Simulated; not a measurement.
The parent structure is SnO2 in the rutile structure (space group P4_2/mnm, No. 136; a = 4.828 Å, c = 3.238 Å). Axes: x, y, z lie along a, b, c of the conventional cell.

Calculations: PBE, PAW, 420 eV (without spin-orbit coupling), earlier PAW set.

For the base:

- Band gap: 0.68 eV
- Electron mass: 0.16 mₑ along c, 0.17 mₑ across (at Γ)

Perturbation: uniaxial stress, 1 GPa compression along x; all other stress components relax to zero.

**Question.** Predict the new band gap and electron mass.

**Answer.** The band gap goes up by 0.02 eV (0.68 eV → 0.70 eV); the electron mass changes from 0.16 mₑ along c, 0.17 mₑ across (at Γ) to 0.16 mₑ along z, 0.17 mₑ across (at Γ).

Load acts through the strain it causes; cell and atoms are relaxed under it. Effective masses come from finite differences of ±0.01 Å⁻¹. Stability under load was not tested beyond the relaxation. The base started in Pnnm and relaxed to P4_2/mnm at this level.
